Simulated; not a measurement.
Base system: CsSnI$_{3}$ in the cubic perovskite structure (space group Pm-3m, No. 221; a = 6.031 Å). Axes: x, y, z lie along the cube axes.

All numbers come from DFT with LDA, PAW potentials and a 420 eV plane-wave cutoff, no SOC.

Before the change:

```
Item                             Value
-----------------------------  -------
Pressure                       0.0 GPa
Shortest interatomic distance  3.015 Å
```

One thing is altered: uniaxial strain ε_zz = −1.20 %, all other strain components held at zero; the atoms relax in the strained cell.

Question: How does this affect the pressure, energy relative to the base and shortest interatomic distance?

Answer: The pressure (mean of the normal stresses, compression positive) goes from zero to 0.3 GPa; the energy increases by 1.1 meV/atom; the shortest interatomic distance decreases by 0.036 Å, from 3.015 Å to 2.979 Å.

Stability against distortions was not tested. All final runs are without spin polarisation. Many cubic perovskites are stable only at high temperature; tilts and polar distortions were not tested.
